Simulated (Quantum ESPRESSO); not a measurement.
**Short convergence ladders for CsO2 (I4/mmm, 3 atoms in the cell)**

```
CELL_PARAMETERS angstrom
      2.18931    -2.18931     3.63781
      2.18931     2.18931     3.63781
     -2.18931    -2.18931     3.63781
ATOMIC_POSITIONS crystal
  Cs 0.00000 0.00000 0.00000
  O  0.00000 0.59234 0.59234
  O  0.00000 0.40766 0.40766
```

Base method: LDA (PZ), GBRV 1.5 ultrasoft (LDA) pseudopotentials (plane waves; Quantum ESPRESSO).

Base settings: ecutwfc = 40 Ry; ecutrho = 200 Ry; occupations = smearing; smearing = fd; degauss = 0.0073499 Ry; potentials = {Cs: cs_lda_v1.uspp.F.UPF, O: o_lda_v1.2.uspp.F.UPF}; K_POINTS = automatic 5 5 5 0 0 0; conv_thr = 1e-10 Ry; mixing_beta = 0.3.

All runs are without spin polarisation. The superoxide ion O2⁻ has an unpaired electron, so these are frequencies of a non-magnetic, metallic-like state, not of the real magnetic one; the ladders show numerical convergence only.

Core times come from one kind of shared machine, to one figure; runs under 30 s give none.

**Zone-centre phonons against the cutoff**

In this ladder: ph.x.tr2_ph = 1e-14; ph.x.fildyn = dyn.G; dynmat.x.fildyn = dyn.G; dynmat.x.asr = crystal. Moved along: ecutrho.

The mesh stays at the base's, so the ladder's end is converged at best in this setting alone.

Frequencies are those of the unrelaxed cell, without the LO-TO term of polar crystals.

Only quantities that move along the ladder and can be compared are tabulated.

```csv
ecutwfc,highest zone-centre frequency (cm⁻¹),lowest optical frequency (cm⁻¹)
20 Ry,1183.3,115.9
28 Ry,1180.3,103.8
40 Ry,1135.6,106.4
48 Ry,1133.3,106.3
```

Coarsest ecutwfc that holds the lowest optical frequency within 1 cm⁻¹ of the last step, with all finer ones: 40 Ry; the step before is off by 2.5 cm⁻¹.

Coarsest ecutwfc that holds the highest zone-centre frequency within 5 cm⁻¹ of the last step, with all finer ones: 40 Ry; the step before is off by 47 cm⁻¹.

**Zone-centre phonons against the SCF threshold**

In this ladder: ph.x.tr2_ph = 1e-14; ph.x.fildyn = dyn.G; dynmat.x.fildyn = dyn.G; dynmat.x.asr = crystal.

The mesh stays at the base's, so the ladder's end is converged at best in this setting alone.

Frequencies are those of the unrelaxed cell, without the LO-TO term of polar crystals.

Only quantities that move along the ladder and can be compared are tabulated.

| conv_thr | highest zone-centre frequency (cm⁻¹) | lowest optical frequency (cm⁻¹) | core time / last (rough) |
|---|---|---|---|
| 7.3e-05 Ry | 1126.5 | 93.9 | 0.9 |
| 7.3e-07 Ry | 1137.0 | 107.9 | 0.6 |
| 7.3e-09 Ry | 1135.8 | 106.7 | 0.8 |
| 7.3e-13 Ry | 1135.6 | 106.4 | 1 |

Coarsest conv_thr that holds the highest zone-centre frequency within 5 cm⁻¹ of the last step, with all finer ones: 7.3e-07 Ry; the step before is off by 9.1 cm⁻¹.

Coarsest conv_thr that holds the lowest optical frequency within 10 cm⁻¹ of the last step, with all finer ones: 7.3e-07 Ry; the step before is off by 13 cm⁻¹.

On the base run: the starting cell comes from a database of computed structures (which also holds hypothetical and non-ambient phases and stackings), without a prior relaxation at this level. Its lattice was rescaled by up to half a per cent. In the base run, with a pressure of about -3 GPa the cell is away from its equilibrium volume at this level.
